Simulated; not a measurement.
Rocksalt MgSe, distorted by load (space group Immm), PBEsol with spin-orbit coupling, rigid bands. Condition of this run: uniaxial stress along [110] of 2 GPa (compression positive) (the target of the relaxation). Band gap 1.57 eV, N_c = 1.01e19 cm⁻³ and N_v = 1.67e19 cm⁻³ at 300 K, conductivity masses along y (a = (-0.03, 2.71, 2.73) Å; b = (2.71, -0.03, 2.73) Å; c = (2.68, 2.68, 0.00) Å) of 0.314 mₑ (electrons) and 0.589 mₑ (holes). Take k_BT = 0.02585 eV.

### Question
A film of it is 5 nm thick, with its normal along y. Estimate the confinement energies in an infinite well.

### Answer
ħ²π²/(2m t²) = 0.376 eV·nm²/(m/mₑ × t²) gives 47.9 meV for electrons and 25.5 meV for holes, so the gap would widen to about 1.64 eV. Finite barriers and nonparabolic bands lower this, and with several valleys or bands the heaviest mass along the normal sets the lowest level, not this average.

### Question
Find the intrinsic carrier density and the intrinsic Fermi level.

### Answer
n_i = √(N_c N_v) exp(−E_g/2k_BT) = 1.30e19 × exp(−30.37) = 8.4e5 cm⁻³. The level lies (k_BT/2) ln(N_v/N_c), a few meV, from mid-gap (positive towards the conduction band). Each 0.1 eV added to the gap lowers n_i by a factor of 6.9.

### Question
What built-in voltage has an abrupt junction with N_A = 1e17 and N_D = 1e17 cm⁻³, all dopants ionised?

### Answer
V_bi = E_g/e − (k_BT/e) ln(N_c N_v/(N_A N_D)) = 1.57 − 0.02585 × 9.73 = 1.32 V, for the computed gap.

Rigid bands with the computed gap; masses take one relaxation time for all states.
